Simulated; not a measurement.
Mg2FeH6: P = 10 GPa

Consider Mg₂FeH₆ (space group Fm-3m, No. 225; a = 6.344 Å).

The change: cell and atoms relaxed at P = 10 GPa.

Level of theory: PBEsol (PAW, spin-orbit coupling left out). Γ-centred 9×9×9 mesh, Fermi–Dirac width 0.05 eV.

```tsv
quantity	base	changed	shift
volume per atom	7.09 Å³	6.42 Å³	-0.67 Å³
density	2.87 g/cm³	3.17 g/cm³	+0.30 g/cm³
shortest interatomic distance	2.930 bohr	2.903 bohr	-0.027 bohr
enthalpy H = E + PV relative to the base's energy	–	+0.42 eV/atom	–
band gap	1.80 eV	1.87 eV	+0.07 eV
gap character	W → X, direct gap at X within 1 meV	W → X, direct gap at X within 1 meV	–
mean gap deformation potential ΔEg/Δln V	–	-0.7 eV	–
```

Final structure:

```
CELL_PARAMETERS angstrom
      0.00000     3.06899     3.06899
      3.06899     0.00000     3.06899
      3.06899     3.06899     0.00000
ATOMIC_POSITIONS crystal
  Mg 0.25000 0.25000 0.25000
  Mg 0.75000 0.75000 0.75000
  Fe 0.00000 0.00000 0.00000
  H  0.74973 0.25027 0.74973
  H  0.25027 0.74973 0.25027
  H  0.74973 0.25027 0.25027
  H  0.25027 0.74973 0.74973
  H  0.74973 0.74973 0.25027
  H  0.25027 0.25027 0.74973
```

Relaxations can't break the symmetry they start with, and stability was not tested. In one run the seeded moments were lost during the SCF. No spin polarisation for Mg2FeH6.
